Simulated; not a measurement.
The (111) surface of zinc-blende BP in its 1x1 cell (cut with top plane B, bottom plane P), relaxed from an ideal cut (the real face may reconstruct), with unlike faces, outermost plane spacing 0.66 Å in the ideal cut, from a spin-polarised start

These are PBE (plane waves to 420 eV, PAW) values and carry that method's errors.

Slab: 10 atoms, B5P5, 11.2 Å thick at the start; k 9x9x1, smearing 0.025 eV, dipole-corrected; all atoms relaxed; held to the start's symmetry, so lower structures may exist; spin-polarised from one start with parallel moments (other orders not tried), ending with about 0.8 μB a cell, a value that depends on the mesh; orders that need a larger cell were not tried, no spin-orbit, no U. The slab shows no gap over 0.04 eV on its mesh.

```yaml
surface energy (mean of two unlike faces): 2.39 J/m²
surface energy before relaxation (mean of two unlike faces): 2.70 J/m²
work_function_of_the_top_face: 4.33 eV
energy_released_by_relaxation: 0.36 eV
cost: around 110 core-seconds (rough)
```
